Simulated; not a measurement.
Take TlBiS$_{2}$ (space group R-3m, No. 166; a = 4.157 Å, c = 22.334 Å (hexagonal axes)) as the base. Axes: x lies along a and z along c of the hexagonal cell.

Method: PBE, spin-orbit coupling left out.

One thing is altered: an isotropic linear strain of +1.80 %, atoms relaxed at fixed cell.

Task: Predict the stress tensor and what it implies for the stiffness.

Result: Stress of the strained cell less that of the base (GPa, compression positive):
```
  -2.03    0.00    0.00
   0.00   -2.03    0.00
   0.00    0.00   -1.75
```

Then B = −ΔP/(ΔV/V₀) with ΔV/V₀ = 0.0550 gives secant stiffness values (nonlinear terms included at this strain): B (at held cell shape, above the free-shape value) ≈ 35 GPa.

As a check, the harmonic strain energy −½ V₀ Δσ:ε is 9.1 meV/atom; the computed energy rise is 9.7 meV/atom.

Whether these cells are dynamically stable was not tested.
